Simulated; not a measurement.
A bare Ru wire along [11-20], 43 atoms a period, off equilibrium:

```yaml
crystal:
  lattice:
    - [26.00000, 0.00000, 0.00000]
    - [0.00000, 24.00000, 0.00000]
    - [0.00000, 0.00000, 2.72000]
  atoms:
    - { symbol: Ru, position: [0.21310, 0.41063, 0.00000] }
    - { symbol: Ru, position: [0.21310, 0.58937, 0.00000] }
    - { symbol: Ru, position: [0.24330, 0.32125, 0.50000] }
    - { symbol: Ru, position: [0.24330, 0.50000, 0.50000] }
    - { symbol: Ru, position: [0.24330, 0.67875, 0.50000] }
    - { symbol: Ru, position: [0.30370, 0.41063, 0.50000] }
    - { symbol: Ru, position: [0.30370, 0.58937, 0.50000] }
    - { symbol: Ru, position: [0.33390, 0.32125, 0.00000] }
    - { symbol: Ru, position: [0.33390, 0.50000, 0.00000] }
    - { symbol: Ru, position: [0.33390, 0.67875, 0.00000] }
    - { symbol: Ru, position: [0.39430, 0.23187, 0.00000] }
    - { symbol: Ru, position: [0.39430, 0.41063, 0.00000] }
    - { symbol: Ru, position: [0.39430, 0.58937, 0.00000] }
    - { symbol: Ru, position: [0.39430, 0.76812, 0.00000] }
    - { symbol: Ru, position: [0.42450, 0.32125, 0.50000] }
    - { symbol: Ru, position: [0.42450, 0.50000, 0.50000] }
    - { symbol: Ru, position: [0.42450, 0.67875, 0.50000] }
    - { symbol: Ru, position: [0.48490, 0.23187, 0.50000] }
    - { symbol: Ru, position: [0.48490, 0.41063, 0.50000] }
    - { symbol: Ru, position: [0.48490, 0.58937, 0.50000] }
    - { symbol: Ru, position: [0.48490, 0.76812, 0.50000] }
    - { symbol: Ru, position: [0.51510, 0.32125, 0.00000] }
    - { symbol: Ru, position: [0.51510, 0.50000, 0.00000] }
    - { symbol: Ru, position: [0.51510, 0.67875, 0.00000] }
    - { symbol: Ru, position: [0.57550, 0.23187, 0.00000] }
    - { symbol: Ru, position: [0.57550, 0.41063, 0.00000] }
    - { symbol: Ru, position: [0.57550, 0.58937, 0.00000] }
    - { symbol: Ru, position: [0.57550, 0.76812, 0.00000] }
    - { symbol: Ru, position: [0.60570, 0.32125, 0.50000] }
    - { symbol: Ru, position: [0.60570, 0.50000, 0.50000] }
    - { symbol: Ru, position: [0.60570, 0.67875, 0.50000] }
    - { symbol: Ru, position: [0.66610, 0.23187, 0.50000] }
    - { symbol: Ru, position: [0.66610, 0.41063, 0.50000] }
    - { symbol: Ru, position: [0.66610, 0.58937, 0.50000] }
    - { symbol: Ru, position: [0.66610, 0.76812, 0.50000] }
    - { symbol: Ru, position: [0.69630, 0.32125, 0.00000] }
    - { symbol: Ru, position: [0.69630, 0.50000, 0.00000] }
    - { symbol: Ru, position: [0.69630, 0.67875, 0.00000] }
    - { symbol: Ru, position: [0.75670, 0.41063, 0.00000] }
    - { symbol: Ru, position: [0.75670, 0.58937, 0.00000] }
    - { symbol: Ru, position: [0.78690, 0.32125, 0.50000] }
    - { symbol: Ru, position: [0.78690, 0.50000, 0.50000] }
    - { symbol: Ru, position: [0.78690, 0.67875, 0.50000] }
```

These are PBE (plane waves to 420 eV, PAW) values and carry that method's errors. Mesh 1×1×24. No spin polarisation, so a magnetic state wasn't tested. One-dimensional cell, images about 11 Å apart. An idealised model, cut from the bulk lattice. Fermi–Dirac width 0.05 eV.

### Question
What forces act on the atoms (eV/Å, in the order given)?

### Answer
```
atom      Fx      Fy     Fz
----  ------  ------  -----
Ru1    1.122  -0.217  0.000
Ru2    1.122   0.217  0.000
Ru3    1.213   1.351  0.000
Ru4   -0.165   0.000  0.000
Ru5    1.213  -1.351  0.000
Ru6   -0.952  -0.972  0.000
Ru7   -0.952   0.972  0.000
Ru8   -0.595  -0.026  0.000
Ru9   -0.322   0.000  0.000
Ru10  -0.595   0.026  0.000
Ru11   0.843   1.077  0.000
Ru12  -0.195  -0.364  0.000
Ru13  -0.195   0.364  0.000
Ru14   0.843  -1.077  0.000
Ru15  -0.166  -0.787  0.000
Ru16   0.222   0.000  0.000
Ru17  -0.166   0.787  0.000
Ru18  -0.413   0.849  0.000
Ru19   0.055  -0.206  0.000
Ru20   0.055   0.206  0.000
Ru21  -0.413  -0.849  0.000
Ru22  -0.028  -0.618  0.000
Ru23  -0.102   0.000  0.000
Ru24  -0.028   0.618  0.000
Ru25   0.490   0.776  0.000
Ru26  -0.020  -0.222  0.000
Ru27  -0.020   0.222  0.000
Ru28   0.490  -0.776  0.000
Ru29   0.054  -0.984  0.000
Ru30  -0.015   0.000  0.000
Ru31   0.054   0.984  0.000
Ru32  -1.110   1.236  0.000
Ru33   0.388  -0.153  0.000
Ru34   0.388   0.153  0.000
Ru35  -1.110  -1.236  0.000
Ru36   1.156  -0.542  0.000
Ru37   0.482   0.000  0.000
Ru38   1.156   0.542  0.000
Ru39   0.490  -0.692  0.000
Ru40   0.490   0.692  0.000
Ru41  -1.931   1.266  0.000
Ru42  -0.899   0.000  0.000
Ru43  -1.931  -1.266  0.000
```
